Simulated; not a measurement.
A relaxed cell of amorphous Ge₂₂O₄₀ (3.61 g/cm³) is scaled in volume and its atoms relax again. The numbers are results of PBE, scalar-relativistic without spin-orbit coupling (plane waves to 420 eV, PAW), not measurements. Sampling: the zone centre alone; Fermi-Dirac width 0.02 eV; no spin polarisation.

Preparation: random packing, a CHGNet melt and quench, and a DFT relaxation. O atoms were pushed apart under 1.9 Å during the dynamics, to hinder bonds among them. The hot cell started wider than the set density and was brought back towards it in steps. It is the lowest in DFT energy of 2 quenches. It is a model cell: composition and starting density were chosen by hand, and all elements were melted together. No dispersion term was used. Its density started from a set value of 3.98 and ended at 3.61 g/cm³. The simulated quench (nominally 170 K/ps over its main leg) is rapid and tends to freeze in more defects than a deposited or slowly cooled glass has. A cell of this size samples the disorder only roughly. Volume and shape were free in the relaxation.

Neighbours within Ge-Ge 2.81 Å, Ge-O 2.08 Å, O-O 1.58 Å count as bonded. Two cations that share two anions don't count as bonded, nor two that share one unless they lie closer than Ge-Ge 2.57 Å.

Unscaled, the mean coordination (metal atoms count anions alone where O, N, F or Cl are present) is Ge 3.64, O 2.00.

Problem. The volume is raised by 3 % and by 6 % at fixed cell shape. Give energy change, pressure and coordination after each scaling.

Solution. 
```csv
volume change,density (g/cm3),energy change (meV/atom),pressure (GPa),coordination Ge,coordination O
+3 %,3.50,+1,-0.6,3.64,2.00
+6 %,3.40,+4,-1.2,3.64,2.00
```
